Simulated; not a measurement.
Start from BAs in the zinc blende structure (space group F-43m, No. 216; a = 4.768 Å). Axes: x, y, z lie along the cube axes.

Level of theory: PBEsol/PAW, without spin-orbit coupling.

Perturbation: the cell is stretched by 4.86 % along z with no lateral relaxation; the atoms relax in the strained cell.

### Question
Predict the stress tensor and what it implies for the stiffness.

### Answer
Stress of the strained cell less that of the base (GPa, compression positive):
```
  -2.71    0.00    0.00
   0.00   -2.71    0.00
   0.00    0.00  -12.72
```

Then −Δσ_ii/ε with ε = 0.0486 gives secant stiffness values (nonlinear terms included at this strain): C33 ≈ 262 GPa, C13 ≈ 56 GPa and C23 ≈ 56 GPa.

As a check, the harmonic strain energy −½ V₀ Δσ:ε is 26 meV/atom; the computed energy rise is 27 meV/atom.

No phonon test of stability was made.
